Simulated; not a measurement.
## SiF4 (I-43m, No. 217, 5 atoms in the cell)

All values below come from LDA (plane waves, PAW).

Numerical settings: plane-wave cutoff 520 eV, 10×10×10 k mesh, Fermi–Dirac smearing 0.01 eV, scalar-relativistic PAW data made under PBE.

Cell (measured lattice):

```cif
data_F4Si
_chemical_formula_sum 'Si1 F4'
_space_group_name_H-M_alt 'P 1'
_space_group_IT_number 1
_cell_length_a 4.72727
_cell_length_b 4.72727
_cell_length_c 4.72727
_cell_angle_alpha 109.471
_cell_angle_beta 109.471
_cell_angle_gamma 109.471
loop_
_space_group_symop_operation_xyz
  'x, y, z'
loop_
_atom_site_label
_atom_site_type_symbol
_atom_site_fract_x
_atom_site_fract_y
_atom_site_fract_z
_atom_site_occupancy
Si1 Si 0.00000 0.00000 0.00000 1
F1 F 0.67000 0.67000 0.67000 1
F2 F 0.00000 0.00000 0.33000 1
F3 F 0.00000 0.33000 0.00000 1
F4 F 0.33000 0.00000 0.00000 1
```

| Item | Result |
|---|---|
| band gap | 7.70 eV (indirect) |
| smallest direct gap on the k points sampled | 8.27 eV |

Note: cell and atoms aren't relaxed at this level (pressure -1.1 GPa).

The computed numbers hold no vibrational or temperature effects.

It cost very roughly 13 core-seconds of CPU time.

The program is a first-principles code.
